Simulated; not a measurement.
Start of a relaxation of (Ge)7/(AlAs)7 zinc blende (110) superlattice on Ge -1.0% (the substrate's cell is 0.3 % off cubic on its mesh, so the two in-plane strains differ):

```xyz
28
Lattice="4.0369 0.0000 0.0000 0.0000 5.6931 0.0000 0.0000 0.0000 28.6170" Properties=species:S:1:pos:R:3 pbc="T T T"
Ge     0.0000     0.0000     0.0000
Ge     2.0184     1.4233     0.0000
Ge     2.0184     2.8466     2.0531
Ge     0.0000     4.2698     2.0531
Ge     0.0000     0.0000     4.1062
Ge     2.0184     1.4233     4.1062
Ge     2.0184     2.8466     6.1593
Ge     0.0000     4.2698     6.1593
Ge     0.0000     0.0000     8.2124
Ge     2.0184     1.4233     8.2124
Ge     2.0184     2.8466    10.2655
Ge     0.0000     4.2698    10.2655
Ge     0.0000     0.0000    12.3186
Ge     2.0184     1.4233    12.3186
Al     2.0184     2.8466    14.3626
As     0.0000     4.2698    14.3626
Al     0.0000     0.0000    16.3977
As     2.0184     1.4233    16.3977
Al     2.0184     2.8466    18.4327
As     0.0000     4.2698    18.4327
Al     0.0000     0.0000    20.4678
As     2.0184     1.4233    20.4678
Al     2.0184     2.8466    22.5028
As     0.0000     4.2698    22.5028
Al     0.0000     0.0000    24.5378
As     2.0184     1.4233    24.5378
Al     2.0184     2.8466    26.5729
As     0.0000     4.2698    26.5729
```

Computed with PBE (plane waves to 420 eV, PAW). Spin–orbit coupling is left out. Its k-point mesh 8×6×1, Fermi–Dirac width 0.01 eV.

Held fixed: cell quantities a, b, angles; free forces relaxed under 0.02 eV/Å.

Question: What does it relax into, and how much energy is released?

Answer: The energy falls by 0.074 eV, and the end has space group Pmm2, which the start had and the run cannot lower.

```xyz
28
Lattice="4.0369 0.0000 0.0000 0.0000 5.6931 0.0000 0.0000 0.0000 28.6011" Properties=species:S:1:pos:R:3 pbc="T T T"
Ge     0.0000    -0.0220     0.0637
Ge     2.0184     1.4075    -0.0226
Ge     2.0184     2.7402     2.0673
Ge     0.0000     4.1742     2.0584
Ge     0.0000    -0.0917     4.1039
Ge     2.0184     1.3405     4.1149
Ge     2.0184     2.7541     6.1559
Ge     0.0000     4.1868     6.1559
Ge     0.0000    -0.0917     8.2079
Ge     2.0184     1.3405     8.1969
Ge     2.0184     2.7402    10.2444
Ge     0.0000     4.1742    10.2533
Ge     0.0000    -0.0220    12.2481
Ge     2.0184     1.4075    12.3344
Al     2.0184     2.8863    14.3399
As     0.0000     4.3255    14.3607
Al     0.0000     0.0851    16.3847
As     2.0184     1.5089    16.4015
Al     2.0184     2.9231    18.4288
As     0.0000     4.3514    18.4181
Al     0.0000     0.0758    20.4564
As     2.0184     1.5033    20.4564
Al     2.0184     2.9231    22.4841
As     0.0000     4.3514    22.4948
Al     0.0000     0.0851    24.5282
As     2.0184     1.5089    24.5114
Al     2.0184     2.8863    26.5730
As     0.0000     4.3255    26.5521
```
